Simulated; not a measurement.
**Point defect Si interstitial in HfSiO4 (I4_1/amd)**

All values below come from PBE, PAW (plane waves to 420 eV). The supercell holds 96 host sites (1×1×2 repeats of a cell of 48 atoms), with a 2×2×2 shifted k-point sampling for the final energies. Site at the start: void with 4O nearest, no. 1. Energies of charged states are corrected for periodic images (point charge plus alignment at distant sites). Dielectric constants: PBE linear response of the host. Host gap at this level: 5.31 eV. These values are not converged in cell size to better than tenths of an eV. The semilocal functional narrows the gap, so deep levels can fall outside it. Spin–orbit coupling is left out, which matters for these heavy elements. Each state is the lowest found from its start.

The name describes the start; the neighbours show where the atoms ended.

Charges with a result: +4, +3, +2. Others weren't obtained, and one of them could lie lower, also by skipping a charge.

```tsv
charge	moment (μB)	largest move off a lattice site (Å)	neighbours of the last Si atom of the defect at the end (Å)	image correction with alignment (eV)
+4†	not spin-polarised	0.61	O 1.76, O 1.76, O 1.83, O 1.83, O 1.83, O 1.83	2.85
+3†	1.0	0.64	O 1.77, O 1.77, O 1.82, O 1.82, O 1.83, O 1.84	1.80
+2	not spin-polarised	0.58	O 1.79, O 1.79, O 1.89, O 1.96, Si 2.49, Si 2.51	0.89
```

† Not settled in this cell, so no level is given: charge +4: an image correction of 2.8 eV; charge +3: a level filled in part, carriers not clearly localised.

Flagged in the runs: a doubtful potential alignment, a host whose relaxation on this sampling wasn't shown to rest, a strain field that reaches the edge of the cell.
